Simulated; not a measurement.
# WSe2: stress against strain

WSe2 (2H layered, P6_3/mmc, 19.843 Å³/atom at rest, c along z) under a strain ε along a direction in the basal plane (axis x), the other axes held. PBE-D3(BJ) in a plane-wave DFT program (PAW, default set), 420 eV, 12×12×3 Γ-centred mesh, Fermi-Dirac smearing 0.05 eV; ions are relaxed within the symmetry of each cell. Stress is positive for a compressed cell.

Here s stands for strain and y for stress xx.

```csv
strain (%),stress xx (GPa)
-1.20,2.55
-0.60,1.24
0.00,0.00
0.60,-1.18
1.20,-2.29
3.00,?
```

Taking a straight line for y over the 5 complete rows: Means: s 0, y 0.064. About the means, the sum of products is -7.2600 and the sum of squares of s is 3.6000; the slope is their ratio. Least squares gives y = 0.064 - 2.0167·s. Residuals (row less fit): 0.066, -0.034, -0.064, -0.034, 0.066; standard error 0.071 (degrees of freedom: 3). The slope gives the elastic constant C11 = 202 ± 4 GPa.

### Question
What does the fit predict for y at s = 3.00, and how far is the calculated value from it?

### Answer
y = 0.064 - 2.0167 × 3.0 = -5.986 GPa. The calculation gives -5.33 GPa, 0.656 GPa above the prediction (8.3 % of the range of y in the table). The row lies outside the fitted rows, so this is an extrapolation. From the scatter of the fitted rows alone, a prediction at this place has a standard error of 0.137 GPa, so the miss is 4.8 times that.

One order more, fitted to all 11 runs of the series, follows each within 0.02, so the miss is the next term of a smooth law. Rows are the converged runs of the series near zero and its far end; series whose fitted rows scatter by over a few per cent of the range, as at a crossing or softening among them, aren't shown in this form. Most that stay on the fit to the last digits aren't either.
